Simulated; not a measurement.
We look at the energy of one form of Au over another. The value is E(A) − E(B), in meV per atom.

A: Au (diamond, Fd-3m), 2 atoms in the cell; this is a structure built by hand that this text hasn't matched to a measured one, k-point mesh 18×18×18 on the run's own vectors.
```
Au
1.0
    0.00000     3.08086     3.08086
    3.08086     0.00000     3.08086
    3.08086     3.08086     0.00000
Au
2
Direct
  0.50000   0.50000   0.50000
  0.75000   0.75000   0.75000
```

B: Au (fcc, Fm-3m), 1 atom in the cell, k-point mesh 26×26×26 on the run's own vectors.
```xyz
1
Lattice="0.0000 2.0789 2.0789 2.0789 0.0000 2.0789 2.0789 2.0789 0.0000" Properties=species:S:1:pos:R:3 pbc="T T T"
Au     0.0000     0.0000     0.0000
```

Plane-wave PAW calculations with the program, its default PAW set, cutoff 420 eV, 500 eV for r2SCAN. The structures are at rest with PBE; other levels are single points on them. Neutral cells; Fermi-Dirac smearing of at most 0.10 eV in the solids, energies taken to zero width. The lattices are those relaxed with PBE, so at other levels the solids can be strained, which adds to the spread. A dispersion term (D3(BJ), or D4 for r2SCAN) was computed beside these levels and is taken off wherever the name lacks it. Static lattices, no vibrational contributions. Spin-orbit coupling is left out. No phonons were computed, so the higher form may be unstable once its symmetry is let go.

Predict the value from r2SCAN.

804 meV/atom for A less B, so Au (fcc, Fm-3m) (B) lies lower.

List the value at the remaining levels and say how far they part.


```
Functional  value (meV/atom)  less r2SCAN
----------  ----------------  -----------
PBE                      717          -87
```

The levels span 87 meV/atom, from PBE (717) to r2SCAN (804).
